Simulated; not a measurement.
# A computed series for MgB2: response to strain

The reference is MgB$_{2}$ (space group P6/mmm, No. 191; a = 3.075 Å, c = 3.525 Å; relaxed with 0.1 eV smearing). Axes: x lies along a and z along c of the hexagonal cell.

Strains are applied to the cell and any free atomic positions relax.

Level of theory: DFT with PBE, PAW potentials and a 420 eV plane-wave cutoff, without spin-orbit coupling.

Notes on the quantities. energy relative to the base: free energy F.

| uniaxial strain ε_xx (%) | energy relative to the base (meV/atom) |
|---|---|
| -3 | 11.8 |
| -2.5 | 8.2 |
| -2 | 5.2 |
| -1.5 | ? |
| -1 | 1.3 |
| -0.5 | 0.3 |
| 0 | 0.0 |

Task: Fit ΔE = Aε² + Bε³ (ε in %) to the rows shown and predict the withheld row.

Result: Least squares on the printed values gives A = 1.29 and B = -0.0079 meV/atom (largest residual 0.0 meV/atom); this predicts 2.9 meV/atom, and the run gives 2.9 meV/atom, in agreement.

Stability against distortions was not tested. All final runs are without spin polarisation.
